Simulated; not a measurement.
BiOF under a change: pressure 15 GPa

Take BiOF (space group P4/nmm, No. 129; a = 3.7367 Å, c = 6.1627 Å) as the base.

Modification: cell and atoms relaxed at a pressure of 15 GPa.

The values are results of PBEsol (PAW; 420 eV plane waves; scalar-relativistic without spin-orbit coupling), not measurements. k-mesh 9×9×6 (Γ-centred); smearing 0.05 eV (Fermi–Dirac).

The volume per atom decreases by 1.51 Å³, from 14.34 Å³ to 12.83 Å³ and the density goes up by 1.107 g/cm³ (9.42 g/cm³ → 10.52 g/cm³). The lattice parameter a drops by 0.1293 Å to 3.607 Å and the c/a ratio shrinks by 0.009 to 1.640. The shortest interatomic distance drops by 0.0516 Å (2.273 Å → 2.222 Å) and the enthalpy H = E + PV relative to the base's energy amounts to +1.26 eV/atom. The band gap grows by 0.37 eV to 3.54 eV and the gap character becomes indirect, k = (0, 0.222, -1/2) in the run's primitive reciprocal basis → Z (base: direct at Z). The smallest direct gap grows by 0.40 eV (3.17 eV → 3.57 eV) and the width of the top valence band grows by 0.06 eV (1.04 eV → 1.10 eV). The electron mass changes from 0.89 mₑ along k, 0.41 mₑ across (at Z) to 0.77 mₑ along k, 0.43 mₑ across (at Z).

Final structure:

```
CELL_PARAMETERS angstrom
      3.60736     0.00000     0.00000
      0.00000     3.60736     0.00000
      0.00000     0.00000     5.91702
ATOMIC_POSITIONS crystal
  Bi 0.00000 0.50000 0.78077
  Bi 0.50000 0.00000 0.21923
  O  0.00000 0.00000 0.00000
  O  0.50000 0.50000 0.00000
  F  0.50000 0.00000 0.65166
  F  0.00000 0.50000 0.34834
```

Cost of the whole job for the changed cell (relaxation, final SCF and bands): roughly 90 core-seconds.

Spin-orbit coupling, missing from the scalar runs, can matter with Bi. Load acts through the strain it causes; cell and atoms are relaxed under it. Masses are band curvatures over ±0.01 Å⁻¹ around the edge. Along k means along the line from Γ to the band edge. Stability against distortions was not tested. Competing high-pressure phases were not computed.
